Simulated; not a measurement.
**Worked energetics: beta-cristobalite SiO2(111) with single silanols**

Periodic model of beta-cristobalite SiO2(111) with single silanols (cell 10.3 x 10.3 Å; k mesh 1x1x1). Computed with PBE-D3(BJ) (plane waves to 420 eV, PAW). The slab states were run without spin polarisation. Saddle heights at 0 K without zero-point terms (NEB or saddle search) between ends relaxed from single starting guesses; cell and mesh not converged. The saddle order is not shown.

The reaction: H2O attacks the fragment of BH3 (once exchanged) and H2 forms, starting from the surface left by an earlier step (BH3 exchanges a ligand with a surface O-H group and H2 forms), after H2 has left.

The adsorption energy of H2O at the start, against the free H2O and the surface before it arrives, is -0.79 eV.

Total energies of the cell in eV (only differences have meaning):

```tsv
state	energy (eV)
start	-29285.047
top of the barrier	-29283.927
end	-29285.668
```

Q: Work out the barrier, the reaction energy, the back barrier, whether reaction or desorption wins, the rate at 573 K and the temperature at which it reaches one per second, for an assumed prefactor of 1e13 per second.

A: Barrier = -29283.927 - (-29285.047) = 1.12 eV. Reaction energy = -29285.668 - (-29285.047) = -0.62 eV. Back barrier = -29283.927 - (-29285.668) = 1.74 eV.
Against the free H2O and the slab the top lies at adsorption energy + barrier = -0.79 + 1.12 = +0.33 eV, above the separated reactants, so on energy alone an adsorbed molecule leaves more readily than it reacts.
With equal prefactors, reaction over desorption at 573 K = exp((0.79 - 1.12) / 0.0494) = about 10^-2.9; desorption usually has the larger prefactor, which lowers this ratio.
With an assumed prefactor of 1e13 per second, the rate at 573 K (kT = 0.0494 eV) is 1e13 x exp(-1.12 / 0.0494) = about 10^3.1 per second, and it reaches one per second at T = 1.12 / (8.617e-5 x ln 1e13) = about 430 K. This rate is for a molecule that stays adsorbed; most leave first. A hydrogen atom moves in this step, so zero-point energy and tunnelling, left out here, usually make it faster, above all at low temperature.

Here BH3 is the monomer. The cristobalite slab is an idealised model of a hydroxylated silica surface, not a relaxed bulk phase.
